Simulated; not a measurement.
The reference is Te in the diamond structure (space group Fd-3m, No. 227; a = 7.061 Å; a hypothetical phase, not in the database extracts checked; relaxed with 0.1 eV smearing). Axes: x, y, z lie along the cube axes.

Level of theory: Kohn–Sham DFT with the PBEsol functional, run with PAW and 420 eV plane waves, scalar-relativistic without spin-orbit coupling.

A first run, uniaxial strain ε_yy = +1.14 %, gives secant values C11 ≈ 22 GPa and C12 ≈ 33 GPa from its stress. A second run applies isotropic strain −1.44 %.

Problem. What does linear elasticity predict for the bulk modulus −ΔP/(ΔV/V₀) in the second run, and what does the run give?

Solution. Linear elasticity: (C11 + 2 C12)/3 = 29 GPa. The run gives 34 GPa; any difference comes from nonlinear terms at these strains and numerical noise.

C11 below C12 means that this cubic phase is elastically unstable against a tetragonal distortion at this level; only the cell's symmetry holds it cubic. Phonons were not computed.
